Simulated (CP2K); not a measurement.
# Converging the cutoff of the density grid: HfO₂ (I4mm, 3 atoms in the cell)

```yaml
crystal:
  lattice:
    - [3.58133, 0.00000, 0.00000]
    - [1.79066, 3.10152, 0.00000]
    - [1.79066, 1.03384, 2.92414]
  atoms:
    - { symbol: Hf, position: [0.00987, 0.00987, 0.99013] }
    - { symbol: O, position: [0.25000, 0.25000, 0.25000] }
    - { symbol: O, position: [0.75000, 0.75000, 0.75000] }
```

Method of the run: PBE, GPW, DZVP-MOLOPT-SR-GTH basis, GTH-PBE potentials (GTH_POTENTIALS) (CP2K).

Base settings: CUTOFF = 500 Ry; REL_CUTOFF = 50 Ry; SMEAR/METHOD = FERMI_DIRAC; ELECTRONIC_TEMPERATURE = 232.09 K; KPOINTS/SCHEME = MONKHORST-PACK 3 3 3; XC_FUNCTIONAL = PBE; Hf/BASIS_SET = DZVP-MOLOPT-SR-GTH-q12; Hf/POTENTIAL = GTH-PBE-q12; O/BASIS_SET = DZVP-MOLOPT-SR-GTH-q6; O/POTENTIAL = GTH-PBE-q6.

The second cell is the first with its lattice scaled by 0.98.

The mesh stays at the base's, so the ladder's end is converged at best in this setting alone.

Only quantities that move along the ladder and can be compared are tabulated; the gap is left out on so coarse a mesh.

The starting cell has typed, rounded lattice constants, without a prior relaxation at this level. Its lattice was rescaled by up to half a per cent. One atom was moved a little off its site on purpose. Values carry the incompleteness of an atom-centred basis.

```csv
CUTOFF,free energy less the last step's (meV/atom),energy of the compressed cell less the first (meV/atom),pressure (GPa),largest difference of a force vector from the last step's (eV/Å)
180 Ry,-9.33,24.73,-1.74,0.021
220 Ry,-9.49,23.65,-2.01,0.017
250 Ry,-7.19,23.34,-2.10,0.007
300 Ry,-4.71,23.30,-2.11,0.013
400 Ry,-0.35,22.88,-2.22,0.005
450 Ry,-0.36,22.88,-2.22,0.005
500 Ry,0.09,21.80,-2.25,0.016
600 Ry,0.10,22.77,-2.25,0.016
750 Ry,-0.05,22.80,-2.24,0.004
880 Ry,-0.06,22.80,-2.24,0.006
1000 Ry,-0.05,22.80,-2.24,0.005
1200 Ry,0.00,22.80,-2.24,0.000
```

Coarsest CUTOFF that holds the forces within 0.01 eV/Å: not settled: the last two steps still differ by 0.005 eV/Å, over half the tolerance, so the ladder does not show it.

Coarsest CUTOFF that holds the free energy within 0.5 meV/atom of the last step, with all finer ones: 400 Ry; the step before is off by 4.7 meV/atom.

Coarsest CUTOFF that holds the energy of the compressed cell less the first within 0.2 meV/atom of the last step, with all finer ones: 600 Ry; the step before is off by 1.00 meV/atom.

The energy difference between the two cells stays within 1 meV/atom of the last step's from 220 Ry on, the total only from 400 Ry on: much of the error is common to both cells and cancels.

Two neighbours can agree and both be off: 180 Ry and 220 Ry differ by 0.16 meV/atom in the free energy, yet lie about 9.5 meV/atom from the last step.

Left out of this page: 5 runs of the series outside the window shown, repeating another row's setting, or not comparable.
